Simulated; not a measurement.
# How far PBE and r2SCAN part for Mg2Si, pressure 30 GPa

Consider Mg2Si (space group Fm-3m, No. 225; a = 6.364 Å).

(Cell as relaxed with PBE.)

Levels (PAW, earlier PAW set): PBE (420 eV, no spin-orbit coupling); r2SCAN (500 eV, without spin-orbit coupling).

Each level relaxes its own structure.

```json
[
 {"base": "volume per atom", "PBE": "21.48 Å³", "r2SCAN": "21.23 Å³"},
 {"base": "lattice parameter a", "PBE": "6.364 Å", "r2SCAN": "6.340 Å"},
 {"base": "band gap", "PBE": "0.22 eV", "r2SCAN": "0.45 eV"}
]
```

The change: a hydrostatic pressure of 30 GPa.

```csv
quantity,PBE,r2SCAN
shortest interatomic distance,2.490 Å,?
band gap,zero,?
```

### Question
Predict the r2SCAN column.

### Answer

- shortest interatomic distance, r2SCAN: 2.490 Å
- band gap, r2SCAN: zero

The two agree on the shortest interatomic distance and band gap. Neither level is exact; r2SCAN is the comparison here, not a measurement.

The mesh was chosen for an insulator and is coarse for the gapless case. Load acts through the strain it causes; cell and atoms are relaxed under it. Whether these cells are dynamically stable was not tested. Competing high-pressure phases were not computed. All final runs are without spin polarisation. Gaps under 0.05 eV, about the width of the smearing, are given as zero. A zero or small gap of Mg2Si and Mg2Si under pressure 30 GPa can be the functional's error rather than a property of the material.
